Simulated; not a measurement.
Consider CsSnBr₃ in the cubic perovskite structure (space group Pm-3m, No. 221; a = 5.828 Å).

It is then changed as follows: a negative pressure, −1 GPa.

Computed with DFT with r2SCAN, PAW potentials and a 500 eV plane-wave cutoff, scalar-relativistic without spin-orbit coupling.

Base, band edges from the VBM (valence, conduction): M -1.06, 1.17; R 0.00, 0.64; X -2.18, 1.63; Γ -3.24, 2.54 eV.

Q: Give the band edges at the high-symmetry points of the new zone, measured from its valence-band maximum.

A: 
```json
[
 {"point": "Γ", "valence edge (eV)": "-2.82", "conduction edge (eV)": "2.87"},
 {"point": "X", "valence edge (eV)": "-1.95", "conduction edge (eV)": "1.81"},
 {"point": "M", "valence edge (eV)": "-0.95", "conduction edge (eV)": "1.39"},
 {"point": "R", "valence edge (eV)": "0.00", "conduction edge (eV)": "0.92"}
]
```

The gap is 0.92 eV, direct at R.

Load acts through the strain it causes; cell and atoms are relaxed under it. Stability against distortions was not tested. Many cubic perovskites are stable only at high temperature; tilts and polar distortions were not tested.
